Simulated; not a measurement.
Start from AlAs in the zinc blende structure (space group F-43m, No. 216; a = 5.7284 Å).

Structures relaxed with Kohn–Sham DFT with the PBE functional, run with PAW and 420 eV plane waves, scalar-relativistic without spin-orbit coupling.

Base:

Simulated powder pattern, Cu Kα1, λ = 1.54056 Å (kinematic, ideal powder, no thermal factors, no anomalous dispersion; the 10 strongest lines at most, above 2 %, up to 2θ = 90°):

```csv
2θ (°),I/Imax (%),hkl
26.94,100,(111)
31.20,19,(200)
44.71,60,(220)
52.97,45,(311)
55.52,4.9,(222)
65.08,9.6,(400)
71.76,18,(331)
73.93,6.3,(420)
82.41,20,(422)
88.65,14,(511)
```

Perturbation: a fraction x = 0.5 of the Al sites is given to Si, ordered in a cell of 8 atoms (starting symmetry Cm) and fully relaxed.

Starting cell:

```xyz
8
Lattice="0.0000 -2.8649 -2.8649 -2.8649 -2.8649 5.7299 -5.7299 2.8649 -2.8649" Properties=species:S:1:pos:R:3 pbc="T T T"
As    -4.2974    -1.4325     1.4325
As    -7.1623    -1.4325    -1.4325
As    -4.2974     1.4325    -1.4325
As    -1.4325    -1.4325    -1.4325
Si     0.0000     0.0000     0.0000
Al    -2.8649     0.0000    -2.8649
Si    -2.8649    -2.8649     0.0000
Al    -5.7299     0.0000     0.0000
```

After the change:

Simulated powder pattern, Cu Kα1, λ = 1.54056 Å (kinematic, ideal powder, no thermal factors, no anomalous dispersion; the 10 strongest lines at most, above 2 %, up to 2θ = 90°):

```
2θ (°)  d (Å)  I/Imax (%)       hkl
------  -----  ----------  --------
26.21   3.397          20     (002)
26.53   3.357          50     (400)
27.01   3.298         100  (1 1 -1)
29.91   2.985          32     (202)
32.83   2.726          14  (3 1 -1)
33.46   2.676          26     (311)
42.52   2.124          26  (5 1 -1)
46.47   1.953          24     (020)
46.58   1.948          27  (1 1 -3)
48.32   1.882          19  (5 1 -2)
```

The indices refer to each structure's own conventional cell; one index is shown for lines that coincide. The space group is now Cm (No. 8).

These are small ordered cells, not random alloys; other orderings at the same x differ. No phonon test of stability was made.
